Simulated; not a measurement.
## PbO under a change: uniaxial strain ε_zz = +0.60 %

Consider PbO (space group P4/nmm, No. 129; a = 3.970 Å, c = 4.705 Å). Axes: x, y, z lie along a, b, c of the conventional cell.

Perturbation: uniaxial strain ε_zz = +0.60 %, all other strain components held at zero, atoms relaxed at fixed cell.

Method: PBEsol-D3(BJ), PAW, cutoff 420 eV, without spin-orbit coupling. k-mesh 8×8×7 (Γ-centred); smearing 0.05 eV (Fermi–Dirac).

The volume per atom rises by 0.11 Å³, from 18.54 Å³ to 18.65 Å³ and the space group stays P4/nmm (No. 129). The shortest interatomic distance stays 2.309 Å and the energy hardly moves. The pressure (mean of the normal stresses, compression positive) goes from zero to -0.16 GPa and the band gap grows by 0.02 eV (0.90 eV → 0.92 eV). The gap character stays indirect, M–Γ (79 % along) → M and the smallest direct gap grows by 0.02 eV to 1.99 eV. The width of the top valence band stays essentially unchanged (1.70 eV against 1.71 eV) and the stress (xx, yy, zz, yz, xz, xy; compression positive) is (-0.14, -0.14, -0.19, 0.00, 0.00, 0.00) GPa.

Final structure:

```
CELL_PARAMETERS angstrom
      3.96959     0.00000     0.00000
      0.00000     3.96959     0.00000
      0.00000     0.00000     4.73366
ATOMIC_POSITIONS crystal
  Pb 0.50000 0.00000 0.75064
  Pb 0.00000 0.50000 0.24936
  O  0.50000 0.50000 0.00000
  O  0.00000 0.00000 0.00000
```

Cost of the whole job for the changed cell (relaxation, final SCF and bands): very roughly 50 core-seconds.

With Pb present, leaving out spin-orbit coupling can change the band edges. Stability against distortions was not tested.
